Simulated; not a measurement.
# Fluorite SrF2: smallest direct gap on the k points sampled by level of theory

No measured value is used here.

| level (code) | value (eV) |
|---|---|
| LDA+SOC | 6.64 |
| PBE+SOC | 7.02 |
| HSE06+SOC | ___ |
| Hartree–Fock | 18.47 |

### Question
Fill in the missing entries.

### Answer

- HSE06+SOC, value (eV): 9.06

Computed values are for a static lattice. Levels without +SOC have no spin–orbit coupling; where heavier elements are present it shifts gaps, mostly down, and can invert bands.  Values are at the measured cell. Cutoffs and k meshes differ between the levels. The program's density-functional and Hartree–Fock values are scalar-relativistic unless marked +SOC, with PAW data made under PBE.
